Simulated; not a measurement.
Start of a relaxation of (SiC)3/(AlN)1 wurtzite (11-20) superlattice on SiC (SiC held in this type, which need not be the stable form):

```xyz
16
Lattice="5.3553 0.0000 0.0000 0.0000 5.0742 0.0000 0.0000 0.0000 6.2054" Properties=species:S:1:pos:R:3 pbc="T T T"
Si     0.0000     0.0000     0.0000
C      0.0000     1.9079     0.0000
Si     3.5702     2.5371     0.0000
C      3.5702     4.4450     0.0000
Si     2.6777     0.0000     1.5460
C      2.6777     1.9079     1.5460
Si     0.8926     2.5371     1.5460
C      0.8926     4.4450     1.5460
Si     0.0000     0.0000     3.0919
C      0.0000     1.9079     3.0919
Si     3.5702     2.5371     3.0919
C      3.5702     4.4450     3.0919
Al     2.6777     0.0000     4.6487
N      2.6777     1.9079     4.6487
Al     0.8926     2.5371     4.6487
N      0.8926     4.4450     4.6487
```

The numbers are results of PBE (plane waves to 420 eV, PAW), not measurements. Spin–orbit coupling is left out. Its k-point mesh 5×5×4, Fermi–Dirac width 0.01 eV.

Held fixed: cell quantities a, b, angles; free forces relaxed under 0.02 eV/Å.

Q: What does it relax into, and how much energy is released?

A: The energy falls by 0.405 eV, and the end has space group Pmc2_1, which the start had and the run cannot lower.

```xyz
16
Lattice="5.3553 0.0000 0.0000 0.0000 5.0742 0.0000 0.0000 0.0000 6.2014" Properties=species:S:1:pos:R:3 pbc="T T T"
Si    -0.0214     0.0040     0.0110
C     -0.0249     1.8755     0.0302
Si     3.5917     2.5411     0.0110
C      3.5952     4.4127     0.0302
Si     2.7024    -0.0328     1.5450
C      2.6549     1.8797     1.5450
Si     0.8678     2.5043     1.5450
C      0.9153     4.4168     1.5450
Si    -0.0214     0.0040     3.0790
C     -0.0249     1.8755     3.0598
Si     3.5917     2.5411     3.0790
C      3.5952     4.4127     3.0598
Al     2.6774     0.0315     4.6457
N      2.7537     1.9942     4.6457
Al     0.8929     2.5686     4.6457
N      0.8165     4.5313     4.6457
```
